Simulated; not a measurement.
A 49-atom cell of Mo interstitial in Mo2N (I4_1/amd), charge 0, off equilibrium (a step of a relaxation). These are PBE, PAW (plane waves to 420 eV) values and carry that method's errors. 4×4×5 shifted k-points, no spin polarisation. The relaxation began from host sites. No random moves were made, so the site's symmetry is held. Other starts of this defect can end lower.

```
49
Lattice="8.508 0.000 0.000 0.000 8.508 0.000 0.000 0.000 8.026" Properties=species:S:1:pos:R:3 pbc="T T T"
Mo     0.000     0.000     2.000
Mo     0.000     0.000     6.112
Mo     0.000     2.205     0.082
Mo     0.000     2.124     3.908
Mo     2.098     0.000     4.123
Mo     1.778     0.000     7.987
Mo     2.104     2.119     2.089
Mo     2.135     2.150     5.937
N      0.000     0.000     4.042
N      0.000     2.131     5.997
N      2.125     0.000     2.063
N      2.120     2.133     0.000
Mo     0.000     4.254     1.916
Mo     0.000     4.254     6.110
Mo     0.000     6.303     0.082
Mo     0.000     6.383     3.908
Mo     2.129     4.254     4.118
Mo     2.049     4.254     7.944
Mo     2.104     6.389     2.089
Mo     2.135     6.358     5.937
N      0.000     4.254     4.013
N      0.000     6.377     5.997
N      2.123     4.254     2.029
N      2.120     6.374     0.000
Mo     4.254     0.000     2.159
Mo     4.254     0.000     5.867
Mo     4.254     2.475     0.039
Mo     4.254     2.155     3.903
Mo     6.409     0.000     4.123
Mo     6.729     0.000     7.987
Mo     6.403     2.119     2.089
Mo     6.373     2.150     5.937
N      4.254     0.000     4.013
N      4.254     2.129     5.963
N      6.383     0.000     2.063
N      6.387     2.133     0.000
Mo     4.254     4.254     1.914
Mo     4.254     4.254     6.027
Mo     4.254     6.032     0.039
Mo     4.254     6.352     3.903
Mo     6.378     4.254     4.118
Mo     6.459     4.254     7.944
Mo     6.403     6.389     2.089
Mo     6.373     6.358     5.937
N      4.254     4.254     3.985
N      4.254     6.379     5.963
N      6.385     4.254     2.029
N      6.387     6.374     0.000
Mo     4.254     0.000     0.000
```

**Question.** Which atoms (counted from 1) feel the largest forces, and how much energy is released by the end of this relaxation?

**Answer.** 
```tsv
atom	Fx	Fy	Fz	size (eV/Å)
Mo25	0.00	0.00	-0.36	0.36
Mo26	0.00	0.00	0.36	0.36
```
Relaxation lowers the energy by 0.025 eV.
